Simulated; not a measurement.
CsCl-type FeAl, treated with PBEsol (plane waves, PAW).

Numerical settings: plane-wave cutoff 520 eV, 16×16×16 k mesh, Fermi–Dirac smearing 0.1 eV, perturbation theory, force constants from a 4×4×4 q mesh, no spin polarisation, scalar-relativistic PAW data made under PBE.

Quasi-harmonic lattice constant against temperature at zero pressure (zero-point motion included); the last value is withheld.

```csv
T (K),lattice constant (Å)
300,2.8502
400,2.8531
500,2.8561
600,2.8594
700,2.8627
800,?
```

Question: Fit a straight line to the rows shown and predict the value at 800 K, and give the mean linear expansion coefficient over the rows shown.

Answer: Means: 500 K and 2.85630 Å. Σ(T − T̄)(y − ȳ) = 3.1300 and Σ(T − T̄)² = 100000, so the slope is 3.13e-05 Å/K. Divided by the mean, α = 11.0 × 10⁻⁶/K. At 800 K: 2.85630 + (3.13e-05) × 300 = 2.8657 Å. The run gives 2.8662 Å.

At 300 K the run's own coefficient is 9.6 × 10⁻⁶/K.

Anharmonicity beyond the change of volume is left out.
